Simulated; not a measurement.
# Ir, alloy series

Take Ir in the fcc (Cu type) structure (space group Fm-3m, No. 225; a = 3.830 Å) as the base.

The other end (x = 1) is P in the fcc (Cu type) structure (space group Fm-3m, No. 225): 13.97 Å³/atom, gap zero; this end is hypothetical, since phosphorus is not fcc at ambient pressure.

P replaces a fraction x of Ir; each row is one arrangement (x, atoms in the cell, starting space group or random), fully relaxed.

Level of theory: PBEsol, spin-orbit coupling left out.

Candidates:
(a) x(P) = 0.5, 4 atoms, C2/m
(b) x(P) = 0.333, 3 atoms, P-3m1
(c) x(P) = 0.75, 4 atoms, I4/mmm

Notes on the quantities. mixing energy: per atom, against the two relaxed fcc ends, so it is not a formation energy from ordinary phosphorus (to 0.01 eV only: unlike meshes or grids).

Order them by mixing energy, lowest first.

(a) x(P) = 0.5, 4 atoms, C2/m (-0.44 eV/atom), (b) x(P) = 0.333, 3 atoms, P-3m1 (-0.36 eV/atom), (c) x(P) = 0.75, 4 atoms, I4/mmm (-0.18 eV/atom)

Each x is one ordered arrangement in a small cell, which overstates ordering effects compared with a random alloy. Relaxations keep the symmetry of their start, so a distortion to a lower symmetry or another phase is not found. No spin polarisation for IrP, Ir2P (odd electron count) and IrP3.
